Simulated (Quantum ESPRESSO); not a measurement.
Quantum ESPRESSO run on B (R-3m, 15 atoms in the cell): relaxation of the atoms in a fixed cell. This is a hypothetical form of boron, with B12 icosahedra and linear three-atom chains as in boron carbide, not α-boron, which has the same space group.

Method: PBE, GBRV 1.5 ultrasoft (PBE) pseudopotentials (plane waves; Quantum ESPRESSO).

The input file:

```fortran
&CONTROL
 calculation = 'relax'
 prefix = 'run'
 outdir = './work'
 pseudo_dir = './'
 verbosity = 'high'
/
&SYSTEM
 ibrav = 5
 celldm(1) = 9.8791916652
 celldm(4) = 0.383443631174
 nat = 15
 ntyp = 1
 ecutwfc = 40
 ecutrho = 200
 occupations = 'smearing'
 smearing = 'fermi-dirac'
 degauss = 0.0036749
/
&ELECTRONS
 conv_thr = 1e-10
/
&IONS
/
ATOMIC_SPECIES
B     10.8100  b_pbe_v1.4.uspp.F.UPF
ATOMIC_POSITIONS {angstrom}
B     0.0000000000    0.0000000000    6.0180750000
B     1.4693247603   -0.8483150459    4.3516941048
B    -1.4693247603    0.8483150459    7.6844558952
B     0.0000000000    1.6966300918    4.3516941048
B     0.0000000000   -1.6966300918    7.6844558952
B    -1.4693247603   -0.8483150459    4.3516941048
B     1.4693247603    0.8483150459    7.6844558952
B    -0.9361552958    0.5404895120   10.6594792353
B     0.9361552958   -0.5404895120    1.3766707647
B     0.0000000000   -1.0809790241   10.6594792353
B     0.0000000000    1.0809790241    1.3766707647
B     0.9361552958    0.5404895120   10.6594792353
B    -0.9361552958   -0.5404895120    1.3766707647
B     0.0000000000    0.0000000000    4.4044124418
B     0.0000000000    0.0000000000    7.6317375582
K_POINTS {automatic}
7 7 7  0 0 0
```

Output, abridged:

```
     Self-consistent Calculation

     iteration #  1     ecut=    40.00 Ry     beta= 0.70

---- Real-time Memory Report at c_bands before calling an iterative solver
           131 MiB given to the printing process from OS
            99 MiB allocation reported by mallinfo(arena+hblkhd)
------------------

     total energy              =     -95.37560417 Ry
     estimated scf accuracy    <       1.07886720 Ry

     iteration #  2     ecut=    40.00 Ry     beta= 0.70

---- Real-time Memory Report at c_bands before calling an iterative solver
           165 MiB given to the printing process from OS
   [... lines left out ...]

---- Real-time Memory Report at c_bands before calling an iterative solver
           169 MiB given to the printing process from OS
           139 MiB allocation reported by mallinfo(arena+hblkhd)
------------------

     total energy              =     -95.66339957 Ry
     estimated scf accuracy    <          4.8E-09 Ry

     iteration # 11     ecut=    40.00 Ry     beta= 0.70

---- Real-time Memory Report at c_bands before calling an iterative solver
           169 MiB given to the printing process from OS
           139 MiB allocation reported by mallinfo(arena+hblkhd)
------------------
     End of self-consistent calculation

     the Fermi energy is     7.0866 ev

!    total energy              =     -95.66339957 Ry
     estimated scf accuracy    <          8.2E-11 Ry
     smearing contrib. (-TS)   =      -0.00259151 Ry
     internal energy E=F+TS    =     -95.66080806 Ry

     convergence has been achieved in  11 iterations

     Forces acting on atoms (cartesian axes, Ry/au):

     atom    1 type  1   force =     0.00000000    0.00000000    0.00000000
     atom    2 type  1   force =    -0.00074454    0.00042986    0.00085143
     atom    3 type  1   force =     0.00074454   -0.00042986   -0.00085143
     atom    4 type  1   force =     0.00000000   -0.00085972    0.00085143
     atom    5 type  1   force =     0.00000000    0.00085972   -0.00085143
   [... lines left out ...]
     Total force =     0.011922     Total SCF correction =     0.000007
     the Fermi energy is     7.1033 ev
!    total energy              =     -95.66361253 Ry
     Total force =     0.001737     Total SCF correction =     0.000000
     bfgs converged in   5 scf cycles and   4 bfgs steps
     Final energy             =     -95.6636125310 Ry
   [... lines left out ...]
B                0.0000000000        1.0891044406        1.3740831124
B                0.9431921129        0.5445522203       10.6620668876
B               -0.9431921129       -0.5445522203        1.3740831124
B                0.0000000000       -0.0000000000        4.4007814339
B                0.0000000000       -0.0000000000        7.6353685661
End final coordinates

   JOB DONE.
```

The run converged. 

Summary of the result:
- Free energy E − TS: -1301.5698 eV
- Fermi level (on the code's own zero): 7.10 eV
- Largest force (vector length): 0.017 eV/Å
- Relaxation steps: 4

The starting cell comes from a database of computed structures (which also holds hypothetical and non-ambient phases and stackings), without a prior relaxation at this level. The relaxation keeps the symmetry of its start, so its end need not be a minimum.

Cost on one core of a shared machine: roughly 4 min.
